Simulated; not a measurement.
The reference is C in the diamond structure (space group Fd-3m, No. 227; a = 3.560 Å). Axes: x, y, z lie along the cube axes.

Calculations: r2SCAN (plane waves to 500 eV, PAW, without spin-orbit coupling).

Base values:

| Item | Result |
|---|---|
| Valley order | a point along ⟨100⟩, about 1.3 Å⁻¹ from Γ 4.36 eV |
| Smallest direct gap | 5.90 eV |

Now apply this change: a pure shear with ε_xy = ε_yx = 0.0083; the atoms relax in the strained cell.

What does the calculation give for the stress, valley order and smallest direct gap after the change?

The stress (xx, yy, zz, yz, xz, xy; compression positive) amounts to (0.20, 0.20, 0.02, 0.00, 0.00, -9.74) GPa; the valley order (the lowest conduction-band minima on the path, energy above the VBM, named in the base's zone) becomes a point along [001], about 1.3 Å⁻¹ from Γ 4.31 eV; a point along [100], about 1.2 Å⁻¹ from Γ 4.37 eV; Γ 5.63 eV (base: a point along ⟨100⟩, about 1.3 Å⁻¹ from Γ 4.36 eV); the smallest direct gap drops by 0.263 eV, from 5.90 eV to 5.63 eV.

Stability against distortions was not tested.

The program is a first-principles code.
